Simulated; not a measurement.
A self-consistent single point of MnTlCl₃ (P4mm, 5 atoms in the cell) with the unnamed code.

Computed with PBEsol, harder PAW files (source: dft) made with PBE (plane waves; the unnamed code).

The change in words: lattice scaled by 0.98; basis.ecutwfc: 420 eV → 1080 eV; hamiltonian.pseudopotentials: {kind: paw} (the program's default PAW files) → {kind: paw, source: dft}. Reference geometry:
```xyz
5
Lattice="5.0439 0.0000 0.0000 0.0000 5.0439 0.0000 0.0000 0.0000 5.0439" Properties=species:S:1:pos:R:3 pbc="T T T"
Mn     2.5220     2.5220     2.5720
Tl     0.0000     0.0000     0.0000
Cl     0.0000     2.5220     2.5220
Cl     2.5220     0.0000     2.5220
Cl     2.5220     2.5220     0.0000
```
Moments meant for the start (each program seeds them in its own way; μB, in the order of the atoms Mn Tl Cl Cl Cl): 4.0 0.0 0.0 0.0 0.0.

Reference input (self-consistent single point, DFT, PBEsol, plane waves, default PAW files made with PBE): basis.ecutwfc = 420 eV; kpoints.mp_grid.grid = 3 3 3; hamiltonian.xc = pbesol; hamiltonian.pseudopotentials = {kind: paw} (the program's default PAW files); magnetization.spin_polarized = true; scf.occupations.method = fermi_dirac; scf.occupations.width = 0.01 eV. This run's input differs from it in these lines:

Unnamed-code input:
```diff
@@ -2,13 +2,13 @@
   lattice:
-    - [5.043924, 0.000000, 0.000000]
-    - [0.000000, 5.043924, 0.000000]
-    - [0.000000, 0.000000, 5.043924]
+    - [4.943046, 0.000000, 0.000000]
+    - [0.000000, 4.943046, 0.000000]
+    - [0.000000, 0.000000, 4.943046]
   atoms:
-    - { symbol: Mn, position_ang: [2.521962, 2.521962, 2.571962], spin: 4.0 }
+    - { symbol: Mn, position_ang: [2.471523, 2.471523, 2.520523], spin: 4.0 }
     - { symbol: Tl, position_ang: [0.000000, 0.000000, 0.000000] }
-    - { symbol: Cl, position_ang: [0.000000, 2.521962, 2.521962] }
-    - { symbol: Cl, position_ang: [2.521962, 0.000000, 2.521962] }
-    - { symbol: Cl, position_ang: [2.521962, 2.521962, 0.000000] }
+    - { symbol: Cl, position_ang: [0.000000, 2.471523, 2.471523] }
+    - { symbol: Cl, position_ang: [2.471523, 0.000000, 2.471523] }
+    - { symbol: Cl, position_ang: [2.471523, 2.471523, 0.000000] }
 basis:
-  ecutwfc: 420.0
+  ecutwfc: 1080.0
 kpoints:
@@ -20,2 +20,3 @@
     kind: paw
+    source: dft
 magnetization:
```

Log, with long lists cut:

```
SCF iter   1: F=—  HF=-21461.811824 eV  |F-HF|=—  |Δ(HF+E_count)|=         —  Δρ=7.45e-2 (↑7.45e-2 ↓4.60e-2)  dr2=1.97e1  dr2_m=6.39e-1  M=4.900 μB ∫|m|=4.903 μB  β_m=0.30  ethr=3.10e-3  ⟨swp⟩=7.5  Hψ=1905  notcnv=0
Mixer restart at iter 1: flushing history
all-band conjugate gradients solve this SCF's bands
preconditioner: auto → Resta (q_TF=auto, 2.407 Å⁻¹)
   [... lines left out ...]
SCF iter   9: F=—  HF=-21457.395503 eV  |F-HF|=—  |Δ(HF+E_count)|=   9.43e-7  Δρ=1.14e-5 (↑6.08e-6 ↓1.14e-5)  dr2=1.96e-7  dr2_m=5.18e-8  M=5.000 μB ∫|m|=5.002 μB  β_m=0.97  ethr=3.93e-9  ⟨swp⟩=2.0  Hψ=631  notcnv=0  defer=31
SCF iter  10: F=-21457.395503 eV  HF=-21457.395503 eV  |F-HF|=1.57e-8  |Δ(HF+E_count)|=   4.23e-8  Δρ=3.05e-6 (↑3.05e-6 ↓2.34e-6)  dr2=2.27e-8  dr2_m=5.49e-10  M=5.000 μB ∫|m|=5.002 μB  ethr=1.75e-10  ⟨swp⟩=11.3  Hψ=2306  notcnv=0
SCF 1 converged in 10 iterations: F = -21457.395503 eV  dr2 = 2.27e-8
Magnetization: 5.0000 μB (31.0000 up, 26.0000 down)
Absolute magnetization: 5.0002 μB (∫|ρ↑−ρ↓|, with the PAW one-centre terms)
Spin contamination: 0.0066 ħ² per cell (⟨S²⟩ above its minimum at these occupations)
Per-site moments (μB) at R_I (Å): [(4.274517874954238, 0.9992907375000001), (0.0035439009012036113, 1.4417953053557784), (0.08156506392389044, 1.0197035826303793), (0.08156506392389053, 1.0197035826303793), (0.08015301702585846, 0.9992907375000001)]
Free energy (F): -21457.395503 eV
Internal energy: -21457.395503 eV  (E = F + TS)
E sigma→0 (E₀):  -21457.395503 eV
Fermi energy:    7.271703 eV
--- Forces (eV/Å), atoms counted from 1 ---
  atom   1  Mn     0.00000000     0.00000000    -0.12524930
  atom   2  Tl    -0.00000000     0.00000000     0.01022099
   [... lines left out ...]
  atom   5  Cl     0.00000000     0.00000000     0.15151401
--- Stress (GPa, compression-positive) ---
        0.141413       0.000000      -0.000000
        0.000000       0.141413       0.000000
       -0.000000       0.000000       0.249375
  P = ⅓ Tr σ = 0.1774 GPa (1.774 kbar)
  The stress holds the Pulay correction. Without it, at fixed plane waves, as pw.x and ABINIT print it: P = 0.1763 GPa
```

The run converged in 10 iterations. Against the reference run the pressure goes from -2.02 to 0.18 GPa, the largest force goes from 0.082 to 0.152 eV/Å, the gap on the mesh goes from 1.625 to 1.362 eV and the size of the net moment stays at 1.00 μB/atom.

The starting cell comes from a database of computed structures (which also holds hypothetical and non-ambient phases and stackings), without a prior relaxation at this level. Its lattice was rescaled by up to half a per cent. One atom was moved a little off its site on purpose. For this run, on top of that: lattice scaled by 0.98. Spin-orbit coupling is off. With one magnetic atom in the cell only a parallel order is possible. The unnamed code's pressure includes its estimate of the finite-basis (Pulay) stress.

Cost on one core of a shared machine: roughly 30 s.
